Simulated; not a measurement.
This concerns the formation energy of BeSe (zinc blende, F-43m) from the elements. Reaction: Se (P3₁21) + Be (hcp) → BeSe (zinc blende). The sign is products less reactants. The value is per atom of the solid.

BeSe (zinc blende, F-43m), 2 atoms in the cell, k-point mesh 12×12×12 on the run's own vectors.
```cif
data_Be4Se4
_chemical_formula_sum 'Be4 Se4'
_space_group_name_H-M_alt 'F-43m'
_space_group_IT_number 216
_space_group_name_Hall 'F -4 2 3'
_cell_length_a 5.10814
_cell_length_b 5.10814
_cell_length_c 5.10814
_cell_angle_alpha 90.000
_cell_angle_beta 90.000
_cell_angle_gamma 90.000
loop_
_atom_site_label
_atom_site_type_symbol
_atom_site_symmetry_multiplicity
_atom_site_Wyckoff_symbol
_atom_site_fract_x
_atom_site_fract_y
_atom_site_fract_z
_atom_site_occupancy
Be1 Be 4 a 0.00000 0.00000 0.00000 1
Se1 Se 4 d 0.75000 0.75000 0.75000 1
```
(The calculation used a cell of 2 atoms; values per cell refer to that cell.)

Se (P3₁21), 3 atoms in the cell, k-point mesh 12×12×8 on the run's own vectors. Conventional cell: a = b = 4.0658 Å, c = 5.1300 Å, α = β = 90.00°, γ = 120.00°.

Be (hcp, P6₃/mmc), 2 atoms in the cell, k-point mesh 30×30×16 on the run's own vectors. Conventional cell: a = b = 2.216 Å, c = 3.496 Å, α = β = 90.00°, γ = 120.00°.

Computed with an electronic-structure code (plane waves, PAW), its PAW set soft_1, cutoff 420 eV. The structures are at rest with PBE+D3(BJ); other levels are single points on them. HSE06 runs on coarser k-point meshes, mended by the PBE difference between the two meshes. Some cells are metallic or hold partly filled levels, where a hybrid on a coarse mesh is less sure. Neutral cells; Fermi-Dirac smearing of at most 0.10 eV in the solids, energies taken to zero width. The lattices are those relaxed with PBE+D3(BJ), so at other levels the solids can be strained, which adds to the spread. A dispersion term (D3(BJ), or D4 for r2SCAN) was computed beside these levels and is taken off wherever the name lacks it. Space groups of crystals are read within 0.01 Å. Nuclei at rest; no vibrational terms.

Q: What value does PBE+D3(BJ) give?

A: -0.77 eV/atom, for Se (P3₁21) + Be (hcp) → BeSe (zinc blende).

Q: What do the other levels give, and how wide is the spread?

A: 
| Method | value (eV/atom) | less PBE+D3(BJ) |
|---|---|---|
| HSE06 | -0.98 | -0.21 |

The levels shown span 0.21 eV/atom, from HSE06 (-0.98) to PBE+D3(BJ) (-0.77).

The program is a code for electronic structure.
